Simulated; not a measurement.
Ca2ZnN2 (I4/mmm, No. 139) was calculated with r²SCAN0 (plane waves, PAW).

Settings: plane-wave cutoff 520 eV, 8×8×8 k mesh, Fermi–Dirac smearing 0.01 eV, scalar-relativistic PAW data made under PBE.

Cell (relaxed with PBEsol):

```yaml
crystal:
  lattice:
    - [-1.77242, 1.77242, 6.21413]
    - [1.77242, -1.77242, 6.21413]
    - [1.77242, 1.77242, -6.21413]
  atoms:
    - { symbol: Ca, position: [0.66302, 0.66302, 0.00000] }
    - { symbol: Ca, position: [0.33698, 0.33698, 0.00000] }
    - { symbol: Zn, position: [0.00000, 0.00000, 0.00000] }
    - { symbol: N, position: [0.85384, 0.85384, 0.00000] }
    - { symbol: N, position: [0.14616, 0.14616, 0.00000] }
```

Q: What does this level give for the band gap and smallest direct gap on the k points sampled?

A: 
band gap: 2.49 eV (indirect)
smallest direct gap on the k points sampled: 2.91 eV

Note: cell and atoms aren't relaxed at this level (largest force component 0.32 eV/Å, pressure 1.4 GPa).

The computed numbers hold no vibrational or temperature effects.

The program is an electronic-structure code.
